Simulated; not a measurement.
What biaxial strain −4.18 %, plane normal [111], relaxed out of plane does to AlNi

The reference is AlNi in the CsCl type structure (space group Pm-3m, No. 221; a = 2.8931 Å; not spin-polarised; relaxed with 0.1 eV smearing). Axes: x, y, z lie along the cube axes.

One thing is altered: biaxial strain −4.18 %, plane normal [111], relaxed out of plane (Cartesian); in-plane vectors clamped, the third vector and the atoms free.

Computed with DFT with PBE, PAW potentials and a 420 eV plane-wave cutoff, no spin-orbit coupling, earlier PAW set. k-mesh 20×20×20 (Γ-centred); smearing 0.1 eV (Fermi–Dirac).

- Volume per atom = 11.42 Å³ (base 12.11 Å³)
- Shortest interatomic distance = 2.421 Å (base 2.506 Å)
- Energy relative to the base (free energy F) = +51 meV/atom
- Pressure (mean of the normal stresses, compression positive) = 11.4 GPa (base 0.0 GPa)
- Band gap = zero (base zero)
- Out-of-plane strain = +2.76 %
- Ratio −ε⊥/ε∥ = 0.66
- Mean in-plane stress (compression positive) = +17.1 GPa

Final structure (turned so that z lies along the plane normal):

```yaml
crystal:
  lattice:
    - [3.92049, 0.00000, 0.00000]
    - [1.96024, 3.39524, 0.00000]
    - [1.96024, -1.13175, 1.71644]
  atoms:
    - { symbol: Al, position: [0.00000, 0.00000, 0.00000] }
    - { symbol: Ni, position: [0.00000, 0.50000, 0.50000] }
```

Cost of the whole job for the changed cell (relaxation, final SCF and bands): roughly 100 core-seconds.

Stability against distortions was not tested. Starting moments died away, wholly or in part, for the base; another magnetic solution may exist. All final runs are without spin polarisation.
